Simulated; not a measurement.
Start of a relaxation of wurtzite SiC, (11-20) cell, strained to GaN (SiC held in this type, which need not be the stable form; held in plane at the lattice of GaN):

```
CELL_PARAMETERS angstrom
      5.57390     0.00000     0.00000
      0.00000     5.24372     0.00000
      0.00000     0.00000     3.00649
ATOMIC_POSITIONS crystal
  Si 0.00000 0.00000 0.00000
  C  0.00000 0.37600 0.00000
  Si 0.66667 0.50000 0.00000
  C  0.66667 0.87600 0.00000
  Si 0.50000 0.00000 0.50000
  C  0.50000 0.37600 0.50000
  Si 0.16667 0.50000 0.50000
  C  0.16667 0.87600 0.50000
```

The numbers are results of PBE (plane waves to 420 eV, PAW), not measurements. No spin–orbit coupling. Its k-point mesh 6×6×10, Fermi–Dirac width 0.01 eV.

Held fixed: cell quantities a, b, angles; free forces relaxed under 0.01 eV/Å.

Task: What does it relax into, and how much energy is released?

Result: The energy falls by 0.075 eV, and the end has space group Cmc2_1, which the start had and the run cannot lower.

```
CELL_PARAMETERS angstrom
      5.57390     0.00000     0.00000
      0.00000     5.24372     0.00000
      0.00000     0.00000     3.06426
ATOMIC_POSITIONS crystal
  Si 0.99992 0.00060 0.00000
  C  0.99690 0.37540 0.00000
  Si 0.66674 0.50060 0.00000
  C  0.66977 0.87540 0.00000
  Si 0.49992 0.00060 0.50000
  C  0.49690 0.37540 0.50000
  Si 0.16674 0.50060 0.50000
  C  0.16977 0.87540 0.50000
```
